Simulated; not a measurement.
Consider this model of liquid or glassy (it is in mid-quench) In24O38Si. The frame is taken from the quench, at a set temperature of 1740 K (mean kinetic temperature of the ramp that ends there 1970 K), run with the CHGNet potential and a short-range wall. O atoms were pushed apart under 1.9 Å during the dynamics, to hinder bonds among them. The volume is set by the preparation, not predicted. It is a model cell: composition and starting density were chosen by hand, and all elements were melted together. Levels lie close to the Fermi energy in this frame, and no moments were tried. The stretch lasted under a few ps.

```xyz
63
Lattice="9.6353 0.0000 0.0000 0.0000 9.6353 0.0000 0.0000 0.0000 9.6353" Properties=species:S:1:pos:R:3 pbc="T T T"
In     6.9558     6.8472     2.6901
In     9.2592     7.8157     0.1194
In     0.6914     4.1764     1.2486
In     2.7330     5.2580     4.5893
In     8.8601     1.2594     1.7892
In     4.2348     8.4634     4.7441
In     2.2116     1.7438     2.6459
In     2.7359     1.7201     9.0731
In     9.4825     2.2453     5.4994
In     6.9858     0.2329     5.0550
In     5.5911     7.9204     8.2291
In     7.3108     5.4478     0.0240
In     2.0178     7.8375     7.4511
In     3.4491     4.4552     1.4592
In     6.7078     2.0041     8.9891
In     5.2445     0.1032     1.4535
In     0.5298     4.3853     7.7996
In     4.1630     2.4697     5.3895
In     9.1019     5.6712     4.7217
In     6.3199     4.5711     6.2703
In     0.7192     8.8546     4.4311
In     3.9096     4.5500     8.1387
In     6.4192     3.2318     3.2976
In     2.8227     7.8513     1.6199
O      1.0819     1.3145     7.8438
O      4.4024     3.7493     3.4272
O      4.7948     7.8581     0.9835
O      1.5907     8.0810     0.0035
O      8.6460     3.1877     2.9384
O      1.0327     9.3295     2.4954
O      5.5804     8.4470     3.2933
O      5.5478     8.9550     6.0464
O      8.1587     1.1955     7.2689
O      4.0067     2.4254     7.6837
O      3.9735     4.3499     6.0268
O      6.1459     5.2332     1.6793
O      1.9194     3.8875     9.1380
O      6.4502     2.4604     5.3601
O      2.1711     5.8329     0.9075
O      2.4863     8.0823     5.4879
O      1.2441     5.7928     6.2745
O      8.6347     8.1091     5.0630
O      8.6329     3.8921     6.2644
O      7.0362     7.5443     0.7544
O      3.7329     6.8447     8.0030
O      0.9948     2.1043     1.1970
O      8.4640     3.1205     9.4483
O      9.2392     6.5530     2.9905
O      3.5447     6.9060     3.3830
O      9.2278     6.0302     8.9441
O      6.0420     5.7744     8.1131
O      3.1108     0.3926     1.1756
O      8.7318     0.9373     4.0621
O      5.5286     0.2576     8.9390
O      9.5834     8.4447     7.4229
O      4.5763     3.3878     0.3121
O      1.9967     3.9315     3.3618
O      8.7698     0.3214     0.1260
O      1.8189     1.2869     5.0780
O      4.2279     1.0945     3.6767
O      6.6728     1.3663     1.9980
O      7.2185     5.9360     5.1909
Si     9.2959     0.4530     8.2256
```

These are PBE, scalar-relativistic without spin-orbit coupling (plane waves to 420 eV, PAW) values and carry that method's errors. Sampling: the zone centre alone; Fermi-Dirac width 0.1 eV; no spin polarisation. One k-point is coarse where levels lie close to the Fermi energy, as here: forces can move by some tenths of an eV/Å on a denser mesh.

### Question
What static pressure (without the ions' kinetic part) does the frame have on this sampling and cutoff?

### Answer
4.50 GPa

### Question
List the forces that the calculation returns.

### Answer

```tsv
atom	Fx	Fy	Fz
In1	-0.52	0.75	2.04
In2	-0.86	0.61	1.48
In3	-2.59	1.32	1.62
In4	1.00	2.76	0.60
In5	-1.01	1.71	4.62
In6	-1.55	0.15	-2.36
In7	2.93	-2.59	4.84
In8	-0.39	-0.97	0.93
In9	1.29	-1.44	-0.57
In10	1.81	-0.29	-0.62
In11	-0.97	0.10	0.50
In12	0.64	-1.40	0.32
In13	-1.02	-0.78	1.12
In14	2.74	0.98	3.88
In15	-0.20	-0.06	-0.32
In16	-0.65	0.28	1.06
In17	-2.24	0.97	-1.28
In18	-0.79	-3.63	-0.83
In19	1.60	-0.53	2.40
In20	0.61	-0.66	0.47
In21	0.93	1.02	0.22
In22	-0.04	1.02	0.76
In23	0.91	-0.15	-2.18
In24	-1.13	-0.47	0.17
O25	-1.38	-0.83	0.81
O26	0.97	0.38	-0.07
O27	-1.09	-1.50	-1.62
O28	0.19	0.90	-1.84
O29	-0.36	1.24	-0.15
O30	0.02	-0.10	-0.17
O31	3.60	0.24	-0.77
O32	1.23	-0.09	3.87
O33	-0.28	-0.57	0.14
O34	0.89	-0.24	-1.96
O35	0.68	2.50	0.38
O36	0.11	-1.56	1.41
O37	1.34	-1.04	-1.30
O38	-1.07	0.51	-0.17
O39	-0.91	0.53	1.16
O40	-2.35	0.20	0.47
O41	-0.13	-0.81	-0.68
O42	-1.17	-0.47	0.39
O43	0.92	1.28	0.65
O44	3.33	0.62	-2.02
O45	0.17	-0.46	-0.31
O46	-0.19	1.41	-1.91
O47	-0.83	1.40	-0.05
O48	-0.61	0.35	-2.31
O49	-1.00	-1.45	0.67
O50	-0.47	-3.28	-0.41
O51	-0.20	-1.00	-1.42
O52	1.12	1.63	-0.97
O53	-0.71	-0.51	0.42
O54	0.67	0.77	-0.19
O55	-0.66	2.60	2.39
O56	1.04	-1.13	-1.51
O57	-2.33	-1.43	-2.47
O58	-0.46	-2.19	-3.22
O59	-1.14	1.08	-0.78
O60	-0.70	-0.20	0.86
O61	1.25	1.62	-0.38
O62	-2.23	0.64	-1.42
Si63	2.24	0.24	-4.42
```
(forces in eV/Å)
